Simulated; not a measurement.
**A computed series for TiGe2: point defects**

The parent structure is a 12-atom supercell of TiGe$_{2}$ (space group Fddd, No. 70; a = 5.0731 Å, b = 8.6619 Å, c = 8.8256 Å) at its relaxed geometry.

One neutral defect a cell, atoms relaxed at fixed cell.

Calculations: PBE, PAW, 420 eV (no SOC), earlier PAW set.

| change | largest displacement of a host atom from its site in the perfect cell | pressure |
|---|---|---|
| perfect supercell | – | 0.0 GPa |
| Ti vacancy | 0.08 Å | -0.3 GPa |
| Sn on a Ge site | 0.09 Å | 4.8 GPa |
| Ca on a Ti site | 0.12 Å | 9.1 GPa |
| Ge on a Ti site (antisite) | 0.13 Å | 6.7 GPa |
| H interstitial (started 1.64 Å from the nearest host atom) | 0.17 Å | 2.0 GPa |

In so small a cell the defect repeats every few ångströms: this is an ordered compound, not a dilute defect. All final runs are without spin polarisation.
